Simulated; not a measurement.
## Al2O3, pressure series

The reference is Al2O3 in the corundum structure (space group R-3c, No. 167; a = 4.809 Å, c = 13.124 Å (hexagonal axes)).

Cell and atoms are relaxed at each pressure.

Method: PBE (plane waves to 420 eV, PAW, no SOC).

| variant | band gap | lattice parameter a |
|---|---|---|
| base | 5.85 eV | 4.809 Å |
| pressure −2 GPa | ___ | ___ |
| pressure −1 GPa | 5.80 eV | 4.816 Å |
| pressure 0.9 GPa | 5.90 eV | 4.803 Å |
| pressure 2.1 GPa | 5.96 eV | 4.795 Å |
| pressure 4.5 GPa | 6.08 eV | 4.780 Å |
| pressure 9 GPa | 6.29 eV | 4.753 Å |
| pressure 15 GPa | 6.56 eV | 4.720 Å |
| pressure 22.5 GPa | 6.87 eV | 4.683 Å |
| pressure 30 GPa | 7.15 eV | 4.649 Å |

**Question.** Some entries are withheld; estimate them.

**Answer.** 
- pressure −2 GPa, band gap: 5.74 eV
- pressure −2 GPa, lattice parameter a: 4.823 Å

Load acts through the strain it causes; cell and atoms are relaxed under it. No phonon test of stability was made. Competing high-pressure phases were not computed.

The program is a first-principles code.
